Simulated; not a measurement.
C under a change: biaxial strain +1.50 %, plane normal [001], relaxed out of plane

Take C in the diamond structure (space group Fd-3m, No. 227; a = 3.572 Å) as the base. Axes: x, y, z lie along the cube axes.

Modification: tensile biaxial strain of 1.50 % in the plane normal to [001], as in epitaxy on a mismatched substrate; the out-of-plane cell vector and the atoms relax.

Level of theory: plane-wave PAW DFT at the PBE level (unnamed code 420 eV), scalar-relativistic without spin-orbit coupling. Γ-centred 16×16×16 mesh, Fermi–Dirac width 0.05 eV.

The volume per atom goes up by 0.152 Å³ (5.69 Å³ → 5.85 Å³) and the space group changes from Fd-3m (No. 227) to I4_1/amd (No. 141). The energy rises by 8.9 meV/atom and the pressure (mean of the normal stresses, compression positive) goes from zero to -10.82 GPa. The band gap falls by 0.514 eV, from 4.13 eV to 3.61 eV and the gap character comes out as indirect, Γ → Γ–M (75 % along). The hole mass amounts to 0.52 mₑ out of plane, 0.29 mₑ in plane (at Γ) and the valence-band top at Γ (three highest levels, from the VBM) changes from 0.00, 0.00, 0.00 eV to 0.00, -0.27, -0.27 eV. The out-of-plane strain amounts to -0.35 % and the ratio −ε⊥/ε∥ comes out as 0.23. The mean in-plane stress (compression positive) comes out as -16.2 GPa.

Final structure (turned so that z lies along the plane normal):

```
CELL_PARAMETERS angstrom
      2.56337     0.00000     0.00000
      0.00000     2.56337     0.00000
      1.28168    -1.28168     1.77957
ATOMIC_POSITIONS crystal
  C  0.00000 0.00000 0.00000
  C  0.75000 0.75000 0.50000
```

Effective masses come from finite differences of ±0.01 Å⁻¹. No phonon test of stability was made. Labels are those of the standard path for the cell's own space group.
